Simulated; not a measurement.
Consider Pt in the fcc (Cu type) structure (space group Fm-3m, No. 225; a = 3.940 Å).

The other end (x = 1) is Ir in the fcc (Cu type) structure (space group Fm-3m, No. 225): 14.20 Å³/atom, gap zero.

Level of theory: DFT with r2SCAN, PAW potentials and a 500 eV plane-wave cutoff, no spin-orbit coupling.

Base values:

```
Property            Value
---------------  --------
Volume per atom  15.29 Å³
Band gap             zero
```

Modification: Ir replaces 50.0 % of the Pt, ordered in a cell of 4 atoms (starting symmetry C2/m) and fully relaxed.

Starting cell:

```xyz
4
Lattice="0.0000 -1.9465 -1.9465 -1.9465 -1.9465 3.8929 -3.8929 1.9465 -1.9465" Properties=species:S:1:pos:R:3 pbc="T T T"
Ir     0.0000     0.0000     0.0000
Pt    -3.8929    -1.9465     1.9465
Ir    -1.9465    -1.9465     0.0000
Pt    -3.8929     0.0000     0.0000
```

Q: What does the calculation give for the mixing energy after the change?

A: The mixing energy comes out as +0.07 eV/atom (to 0.01 eV only: unlike meshes or grids).

Q: How does this affect the volume per atom?

A: The volume per atom decreases by 0.55 Å³ to 14.74 Å³.

Q: What happens to the band gap?

A: The band gap stays zero.

Each cell is one ordered arrangement of few atoms, which overstates ordering effects compared with a random alloy. Whether these cells are dynamically stable was not tested. All final runs are without spin polarisation.
